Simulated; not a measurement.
Rock-salt CsH was calculated with PBE (PAW).

Numerical settings: plane-wave cutoff 500 eV, scalar-relativistic PAW data made under PBE.

Computed at the level's own relaxed cell.

Question: Predict the volume per atom and equilibrium lattice constant a.

Answer: 
volume per atom: 33.29 Å³/atom
equilibrium lattice constant a: 6.434 Å

Spin–orbit coupling is not included.

It cost very roughly 16 core-seconds of CPU time.

The program is a first-principles code.
